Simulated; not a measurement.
Step 1 of the relaxation of S vacancy + S vacancy in monolayer 1H WS2, charge 0: positions (Å) and forces (eV/Å). Calculation: PBE, PAW (plane waves to 420 eV). 3×3×1 Γ-centred k-points, no spin polarisation. The relaxation began from host sites, with small random moves.

```
46
Lattice="12.7496 0.0000 0.0000 -6.3748 11.0415 0.0000 0.0000 0.0000 20.0000" Properties=species:S:1:pos:R:3:forces:R:3 pbc="T T T"
W      0.0273     1.8167     9.9520   -0.1151    0.1893    0.2461
S      1.5588     0.8861     8.3938    0.2600    0.4136   -0.1205
W     -1.6125     4.5557     9.9650    1.2353    0.6344    0.3131
S      0.0406     3.6368     8.4220   -0.2847    0.2815    0.2164
W     -3.1851     7.3650     9.9923   -0.2223   -0.1220    0.1733
S     -1.5999     6.4467    11.5683    0.2956   -0.6573   -0.2932
S     -1.5975     6.4352     8.4229   -0.0019   -0.2928    0.0131
W     -4.7784    10.1781     9.9807    0.0389   -0.6021    0.3738
S     -3.1918     9.2039    11.5786   -0.2312    0.5163   -0.2389
S     -3.1859     9.1935     8.4332   -0.3585    0.2287   -0.1412
W      3.1795     1.7970     9.9591   -0.9815    0.1773    0.2336
S      4.7859     0.9273    11.5736   -0.5689   -0.2346   -0.1763
S      4.7864     0.9225     8.4357    0.0021   -0.0106   -0.3627
W      1.6425     4.6100     9.9663   -1.5822   -0.8838    0.1616
S      3.1722     3.6526    11.5202   -0.5476   -0.5199    0.4790
S      3.1943     3.6757     8.4255    0.2266   -0.1455   -0.3972
W     -0.0021     7.3697     9.9990   -0.0427   -0.6485    0.1323
S      1.5880     6.4341    11.5694   -0.2237   -0.3332   -0.0512
S      1.5940     6.4398     8.4378    0.1133    0.0685   -0.3613
W     -1.5986    10.1175     9.9935   -0.1228    0.2505    0.4255
S     -0.0060     9.1955    11.5746    0.0279    0.1384   -0.1070
S     -0.0044     9.2063     8.4229    0.0461   -0.0191    0.0186
W      6.3810     1.8338    10.0007   -0.0239    0.2993    0.0014
S      7.9620     0.9139    11.5714    0.0614    0.0326    0.0474
S      7.9722     0.9271     8.4331   -0.0140   -0.0621   -0.1347
W      4.7771     4.5985    10.0078    0.4746    0.1078   -0.3622
S      6.3779     3.6839    11.5634   -0.0709   -0.0904    0.1833
S      6.3829     3.6813     8.4250   -0.1777   -0.0205    0.0808
W      3.1854     7.3545    10.0059    0.0989    0.2901    0.0585
S      4.7841     6.4479    11.5759   -0.0608   -0.1129    0.1093
S      4.7814     6.4435     8.4374   -0.0043   -0.0530   -0.0335
W      1.5886    10.1273     9.9955    0.0486   -0.2065    0.1989
S      3.1818     9.2023    11.5782   -0.0243    0.0066   -0.0985
S      3.1848     9.1980     8.4368    0.0726   -0.0045   -0.0075
W      9.5611     1.8485    10.0033    0.0086    0.1610    0.0918
S     11.1312     0.9730    11.5853    1.1958   -0.1074   -0.3182
S     11.1476     0.9201     8.4254    0.3789    0.1243   -0.0062
W      7.9625     4.5941    10.0017    0.1150    0.2294   -0.1986
S      9.5580     3.6878    11.5681    0.4056   -0.1311    0.0703
S      9.5650     3.6749     8.4353   -0.1201    0.0958   -0.4229
W      6.3740     7.3592    10.0088    0.0545   -0.0525   -0.2901
S      7.9700     6.4424    11.5624    0.0336   -0.0199    0.0781
S      7.9686     6.4420     8.4199   -0.0278   -0.0154    0.1907
W      4.7831    10.1213    10.0088    0.1344    0.3078    0.1745
S      6.3685     9.1950    11.5727    0.3544    0.6641   -0.0596
S      6.3827     9.1985     8.4321    0.1242    0.1282    0.1108
```

The cell's energy here lies 0.67 eV above the relaxed end, reached after 5 steps.
